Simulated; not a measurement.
**Surface energy of the Au(110) slab, the mean of its two faces: levels of theory**

We look at the surface energy of the Au(110) slab, the mean of its two faces. Reaction: 11 Au (fcc) → cell A.

A: a slab of Au (fcc, Fm-3m) cut along (110), 11 atoms, rectangular cell of 4.16 × 2.94 Å (12.2 Å²), symmetry Pmmm, 14.5 Å thick under 16 Å of vacuum, in-plane vectors held at the crystal's; planes from bottom to top: Au × 11; all atoms within 0.5 Å of the crystal's sites, so this is the unreconstructed 1×1 surface, whereas real clean Au(110) forms a missing-row reconstruction that this cell is too small to show; spin state with PBE: run without spin.

Setting: static, neutral cells (PAW) whose structures rest at the PBE level. The program runs with its PAW set soft_1. Other levels take these structures. The lattices are those relaxed with PBE, so at other levels the solids can be strained, which adds to the spread. A dispersion term (D3(BJ), or D4 for r2SCAN) was computed beside PBE and r2SCAN only, and is left out wherever the name lacks it. Spin-orbit coupling is left out.

| Method | value (J/m²) |
|---|---|
| PBE | 0.91 |
| PBE+D3(BJ) | 1.57 |
| LDA | 1.40 |
| PBEsol | 1.23 |
| RPBE | 0.68 |
| r2SCAN+D4 | ___ |

Problem. Fill in the missing entries.

Solution. 
- r2SCAN+D4, value (J/m²): 1.34

The levels span 0.89 J/m², from RPBE (0.68) to PBE+D3(BJ) (1.57).

Rough cost of one single point on cell A, against PBEsol's on the same shared machine and with each level's own mesh and cutoff: r2SCAN about 3 times.
